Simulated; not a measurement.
The starting structures come from a database of crystals and need not be the phases stable at ambient conditions.

 Where the default PAW files enter, the runs use the earlier of the program's two default sets.

Given:

```xyz
4
Lattice="3.9302 0.0000 0.0000 -1.9651 6.5168 0.0000 1.9651 0.5926 3.3517" Properties=species:S:1:pos:R:3 pbc="T T T"
Ga     1.9651     6.4705     0.0082
Ga     0.0000     3.6019     1.6675
P      0.0000     5.9248     1.2568
As     1.9651     2.9610     2.9330
```

Space group of this cell: R3m. The cell is taken as given.

These are r2SCAN (plane waves, PAW) values and carry that method's errors.

The current runs along the normal of the first two printed vectors; no spin-orbit coupling. Scaled by the factor s: all lengths (ions clamped). Meshes 10×10×10 and 8×6 across the current in all rows.

```json
[
 {"s": "0.98", "mean pressure (GPa)": "5.5", "slowest mid-gap decay constant κ (1/Å)": "0.107"},
 {"s": "1.00", "mean pressure (GPa)": "0.0", "slowest mid-gap decay constant κ (1/Å)": "0.089"},
 {"s": "1.02", "mean pressure (GPa)": "-4.1", "slowest mid-gap decay constant κ (1/Å)": "?"}
]
```

Problem. Take the slope of the slowest mid-gap decay constant κ against ln s from the two given rows, extrapolate to s = 1.02, and say what the run there gives.

Solution. Slope = (0.107 − 0.089) / ln 0.98 = -0.891 1/Å. The line gives 0.089 + (-0.891) × ln 1.02 = 0.071 1/Å. The run gives 0.064 1/Å, 0.007 1/Å under the line, 42 % of the predicted step.
